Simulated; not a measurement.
Subject: the energy of configuration A over configuration B. The value is E(A) − E(B).

Cell A: a slab of composition Si16H11NO36, 64 atoms, rectangular cell of 9.91 × 8.83 Å (87.5 Å²), symmetry P1 within 0.02 Å, 9.8 Å thick under 16 Å of vacuum, in-plane vectors held at the given values, so it may be strained; planes from bottom to top: H4O4 | Si8O12 | O4 | Si8O12 | H7NO4, its two faces unlike (dipole correction applied); a model cell; spin state with PBE: run without spin, k-point mesh 2×3×1.
```xyz
64
Lattice="9.9092 0.0000 0.0000 0.0000 8.8320 0.0000 0.0000 0.0000 26.1278" Properties=species:S:1:pos:R:3 pbc="T T T"
Si    -0.0233     0.4437    14.7015
Si     2.4125     2.0399    15.6201
Si     2.4395     4.8634    14.4305
Si    -0.0343     6.2965    15.5624
Si    -0.0340     3.1335    10.4760
Si     2.4725     4.7251    11.3751
Si     2.5239     7.6783    10.4915
Si     0.0018     0.2762    11.6181
O      9.4074     7.8188    15.2482
O      1.2270     0.9330    15.6289
O      8.6536     1.4879    14.7854
O      0.4945     0.3443    13.1648
O      1.9113     3.3739    14.8298
O      2.6654     2.3637    17.2198
O      3.6482     5.2649    15.4442
O      1.1867     5.9043    14.5507
O      2.9971     4.8925    12.9061
O      0.4352     6.1075    17.1350
O      0.4231     2.8445     8.9274
O      8.6379     4.1923    10.4927
O      9.3709     1.7249    11.1079
O      1.1958     3.7200    11.3733
O      2.0194     6.1532    10.7462
O      3.7233     8.0027    11.5579
O      1.2766     8.6997    10.7005
O      3.0536     7.8026     8.9466
H      3.4140     2.9444    17.4241
H      1.1581     6.6698    17.4506
H      0.6301     3.6220     8.3893
H      2.8758     8.6498     8.5128
Si     4.9665     0.4100    14.7963
Si     7.4216     2.0059    15.7359
Si     7.3530     4.8236    14.5014
Si     4.9267     6.2724    15.6594
Si     4.8995     3.0628    10.4848
Si     7.4038     4.6984    11.4238
Si     7.4377     7.6631    10.5275
Si     4.9352     0.2511    11.7008
O      4.4472     7.8019    15.3486
O      6.2146     0.9019    15.7057
O      3.7477     1.4841    14.8914
O      5.4323     0.2988    13.2439
O      6.8453     3.3737    15.0298
O      7.8179     2.2040    17.2832
O      8.6053     5.2999    15.4334
O      6.1013     5.8641    14.5829
O      7.8949     4.7657    12.9700
O      5.3201     2.6685     8.9478
O      3.6798     4.1417    10.4557
O      4.3820     1.7035    11.2087
O      6.1493     3.6742    11.3262
O      6.9383     6.1571    10.8827
O      8.7032     8.0220    11.4991
O      6.2088     8.6997    10.7703
O      7.8796     7.7380     8.9519
H      8.6608     2.6757    17.5585
H      5.5587     3.4052     8.3672
H      7.5266     8.4961     8.4635
N      5.3902     6.1714    17.2982
H      5.8441     6.9870    17.7015
H      5.8313     5.3243    17.6472
O      0.0979     3.4315    18.1420
H      0.9642     3.0157    17.9559
H     10.1087     4.3646    17.8588
```

Cell B: a slab of composition Si16H11NO36, 64 atoms, rectangular cell of 9.91 × 8.83 Å (87.5 Å²), symmetry P1 within 0.02 Å, 10.9 Å thick under 15 Å of vacuum, in-plane vectors held at the given values, so it may be strained; planes from bottom to top: H4O4 | Si8O12 | O4 | Si8O12 | H6NO4 | H, its two faces unlike (dipole correction applied); a model cell; spin state with PBE: run without spin, k-point mesh 2×3×1.
```yaml
crystal:
  lattice:
    - [9.90916, 0.00000, 0.00000]
    - [0.00000, 8.83196, 0.00000]
    - [0.00000, 0.00000, 26.16544]
  atoms:
    - { symbol: Si, position: [0.00239, 0.04922, 0.55942] }
    - { symbol: Si, position: [0.25083, 0.22219, 0.60088] }
    - { symbol: Si, position: [0.24620, 0.54752, 0.55812] }
    - { symbol: Si, position: [0.99405, 0.71757, 0.59670] }
    - { symbol: Si, position: [0.00435, 0.35443, 0.39968] }
    - { symbol: Si, position: [0.25211, 0.53266, 0.44028] }
    - { symbol: Si, position: [0.25486, 0.86214, 0.40149] }
    - { symbol: Si, position: [0.00363, 0.03025, 0.44169] }
    - { symbol: O, position: [0.94568, 0.88618, 0.57919] }
    - { symbol: O, position: [0.12688, 0.10009, 0.59575] }
    - { symbol: O, position: [0.87892, 0.17085, 0.56197] }
    - { symbol: O, position: [0.05420, 0.03784, 0.50065] }
    - { symbol: O, position: [0.19454, 0.38412, 0.57833] }
    - { symbol: O, position: [0.29248, 0.22689, 0.66012] }
    - { symbol: O, position: [0.37173, 0.60464, 0.59362] }
    - { symbol: O, position: [0.12090, 0.66712, 0.56077] }
    - { symbol: O, position: [0.30034, 0.54035, 0.49950] }
    - { symbol: O, position: [0.03083, 0.71063, 0.65773] }
    - { symbol: O, position: [0.05223, 0.32557, 0.34050] }
    - { symbol: O, position: [0.88164, 0.47699, 0.40063] }
    - { symbol: O, position: [0.94925, 0.19410, 0.42189] }
    - { symbol: O, position: [0.12783, 0.41340, 0.43569] }
    - { symbol: O, position: [0.20146, 0.69700, 0.41990] }
    - { symbol: O, position: [0.38042, 0.91279, 0.43824] }
    - { symbol: O, position: [0.13143, 0.98295, 0.40622] }
    - { symbol: O, position: [0.30115, 0.84878, 0.34155] }
    - { symbol: H, position: [0.37482, 0.28708, 0.67280] }
    - { symbol: H, position: [0.09898, 0.78105, 0.66954] }
    - { symbol: H, position: [0.07046, 0.41491, 0.32022] }
    - { symbol: H, position: [0.30186, 0.94233, 0.32227] }
    - { symbol: Si, position: [0.49992, 0.05407, 0.55931] }
    - { symbol: Si, position: [0.74894, 0.22875, 0.59447] }
    - { symbol: Si, position: [0.74612, 0.55235, 0.55186] }
    - { symbol: Si, position: [0.49926, 0.71977, 0.59480] }
    - { symbol: Si, position: [0.50125, 0.35989, 0.39946] }
    - { symbol: Si, position: [0.75520, 0.53522, 0.43490] }
    - { symbol: Si, position: [0.75588, 0.86671, 0.39860] }
    - { symbol: Si, position: [0.50367, 0.03417, 0.44165] }
    - { symbol: O, position: [0.44937, 0.88851, 0.57891] }
    - { symbol: O, position: [0.62725, 0.10532, 0.59512] }
    - { symbol: O, position: [0.37540, 0.17225, 0.56288] }
    - { symbol: O, position: [0.55352, 0.04626, 0.50064] }
    - { symbol: O, position: [0.69406, 0.38440, 0.56815] }
    - { symbol: O, position: [0.78603, 0.25444, 0.65518] }
    - { symbol: O, position: [0.86721, 0.60129, 0.59070] }
    - { symbol: O, position: [0.61919, 0.66912, 0.55550] }
    - { symbol: O, position: [0.80449, 0.55384, 0.49391] }
    - { symbol: O, position: [0.55128, 0.71103, 0.65452] }
    - { symbol: O, position: [0.54017, 0.33877, 0.33898] }
    - { symbol: O, position: [0.37904, 0.48175, 0.40494] }
    - { symbol: O, position: [0.45014, 0.19673, 0.42052] }
    - { symbol: O, position: [0.63047, 0.41582, 0.43324] }
    - { symbol: O, position: [0.70478, 0.69596, 0.41143] }
    - { symbol: O, position: [0.88003, 0.90942, 0.43722] }
    - { symbol: O, position: [0.63121, 0.98398, 0.40662] }
    - { symbol: O, position: [0.80329, 0.86944, 0.33866] }
    - { symbol: H, position: [0.86345, 0.31853, 0.66197] }
    - { symbol: H, position: [0.62740, 0.77471, 0.66333] }
    - { symbol: H, position: [0.55176, 0.43096, 0.31946] }
    - { symbol: H, position: [0.80897, 0.96810, 0.32269] }
    - { symbol: N, position: [0.50335, 0.37749, 0.69828] }
    - { symbol: H, position: [0.59506, 0.32851, 0.69079] }
    - { symbol: H, position: [0.49148, 0.37716, 0.73705] }
    - { symbol: H, position: [0.51089, 0.48860, 0.68728] }
```

Plane-wave PAW calculations with the program, its PAW set soft_1, cutoff 420 eV, 500 eV for r2SCAN. The structures are at rest with PBE+D3(BJ), within the held lattices; other levels are single points on them. HSE06 runs on coarser k-point meshes, mended by the PBE difference between the two meshes. Neutral cells; Fermi-Dirac smearing of at most 0.05 eV in the solids, energies taken to zero width. The lattices are those relaxed with PBE+D3(BJ) or held as stated, so at other levels the solids can be strained, which adds to the spread. Larger cells are relaxed from a start prepared with the learned potential CHGNet, on a coarser mesh till forces fall under 0.03 eV/Å, which some starts already meet. A dispersion term (D3(BJ), or D4 for r2SCAN) was computed beside these levels and is taken off wherever the name lacks it. Space groups of crystals are read within 0.01 Å. Static lattices, no vibrational contributions. The structures are the rest points that the relaxations reached, not proven lowest. No correction for cell size.

Question: What is the computed value (r2SCAN)?

Answer: 0.49 eV for A less B, so B lies lower.

Question: List the value at the remaining levels and say how far they part.

Answer: 
| Functional | value (eV) | less r2SCAN |
|---|---|---|
| PBE | 0.48 | -0.01 |
| PBE+D3(BJ) | 0.45 | -0.04 |
| r2SCAN+D4 | 0.48 | -0.01 |
| HSE06 | 0.48 | -0.01 |

The levels shown span only 0.04 eV, too little to tell them apart.
